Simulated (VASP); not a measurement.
# CsI: band gap against strain

CsI (CsCl type, Pm-3m, 46.064 Å³/atom and stress up to 0.03 GPa in the relaxed cell, cube axes along x, y and z) under an equal strain ε along x and y, with z held. PBEsol in VASP (plane waves, PAW), 480 eV, 8×8×8 Γ-centred mesh, Gaussian smearing 0.05 eV; ions are relaxed, or left where forces stay under 0.02 eV/Å, within the symmetry of each cell. Gaps are the smallest on the run's k-mesh, which can miss an edge that lies off it, without spin-orbit coupling; in all rows the valence edge lies at about 1.0 Å⁻¹ from Γ and the conduction edge at Γ.

Here s stands for strain and Eg for gap.

| strain (%) | gap (eV) |
|---|---|
| 0.00 | 3.81 |
| 0.50 | 3.76 |
| 1.00 | 3.71 |
| 1.50 | 3.67 |
| 3.00 | ? |

Taking a straight line for Eg over the 4 complete rows: Means: s 0.75000, Eg 3.738. About the means, the sum of products is -0.11750 and the sum of squares of s is 1.2500; the slope is their ratio. Least squares gives Eg = 3.808 - 0.0940·s. Residuals (row less fit): 0.002, -0.001, -0.004, 0.003; standard error 0.004 (degrees of freedom: 2). Over these rows the gap moves by -9.4 ± 0.3 eV per unit strain.

Q: What does the fit predict for Eg at s = 3.00, and how far is the calculated value from it?

A: Eg = 3.808 - 0.0940 × 3.0 = 3.526 eV. The calculation gives 3.53 eV, which the fit meets to the printed digits. The row lies outside the fitted rows, so this is an extrapolation. The scatter of the fitted rows lies at the last printed digit.

Spin-orbit coupling is left out, which can shift this property for CsI. Rows are the converged runs of the series near zero and its far end, less any whose ions stayed unrelaxed beside relaxed ones; series whose fitted rows scatter by over a few per cent of the range, as at a crossing or softening among them, aren't shown in this form. Most that stay on the fit to the last digits aren't either.
